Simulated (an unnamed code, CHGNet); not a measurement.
For ZnCl₂ (P4₂/nmc, No. 137), the machine-learned potential CHGNet 0.3.0 (trained on PBE and PBE+U data) gives:

| Item | Result |
|---|---|
| equilibrium lattice constant a | 3.787 Å |
| c axis length | 15.879 Å |

Q: What does PBE-D4 (unnamed code, plane waves, PAW) give for the same quantities?

A: 
- lattice constant a: 3.681 Å (decreases by 2.8 %)
- lattice parameter c: 10.780 Å (drops by 32 %)

Changes are worked out from the printed values.

Unless a cell is named, each level is at its own relaxed cell (CHGNet 0.3.0 37.96, PBE-D4 24.35 Å³/atom).

Caveats: under CHGNet 0.3.0 the layers of this layered crystal drifted apart to about the edge of the potential's range, so its c and volume show where the relaxation stopped, not a bound interlayer spacing. The unnamed code's density-functional and Hartree–Fock values are scalar-relativistic unless marked +SOC, with PAW data made under PBE.
